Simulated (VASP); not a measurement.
## KTaO3: energy against the displacement of an atom

KTaO3 (cubic perovskite, Pm-3m, 12.425 Å³/atom and stress up to 0.28 GPa in the relaxed cell, cube axes along x, y and z) under a displacement u of the O atom at (1.980, 1.980, 0.000) Å, one of 5 in the cell, and of all its periodic images, along (1, 1, 1). LDA in VASP (plane waves, PAW), 600 eV, 8×8×8 Γ-centred mesh, Gaussian smearing 0.05 eV; the cell and the other atoms are held.

Here q stands for square of the displacement and y for E less E0.

| square of the displacement (Å²) | E less E0 (meV/cell) |
|---|---|
| 0.0000 | 0.0 |
| 0.0004 | 1.5 |
| 0.0016 | 6.0 |
| 0.0049 | 18.5 |
| 0.0324 | ? |

Q: Fit y against q with a straight line, and predict the withheld value at q = 0.0324.

A: Means: q 0.0017250, y 6.50. About the means, the sum of products is 0.056000 and the sum of squares of q is 1.4827e-5; the slope is their ratio. Least squares gives y = -0.01 + 3777·q. Residuals (row less fit): 0.01, 0.00, -0.03, 0.00; standard error 0.02 (degrees of freedom: 2). By symmetry the energy is the same for u and −u. Twice the slope is the force constant of this zone-centre displacement, 7.55 ± 0.01 eV/Å². At the withheld row, y = -0.01 + 3777 × 0.0324 = 122.36 meV/cell. The calculation gives 125.1 meV/cell, 2.74 meV/cell above the prediction (2.2 % of the range of y in the table). The row lies outside the fitted rows, so this is an extrapolation. The scatter of the fitted rows lies at the last printed digit.

A polynomial of degree 2 through the 6 other runs of the series gives 125.1 there, so most of the miss is curvature that the fit leaves out. The displacement itself makes the cell polar; the other atoms are held and can't respond to it. Rows are the converged runs of the series near zero and its far end, less any whose ions stayed unrelaxed beside relaxed ones; series whose fitted rows scatter by over a few per cent of the range, as at a crossing or softening among them, aren't shown in this form. Most that stay on the fit to the last digits aren't either.
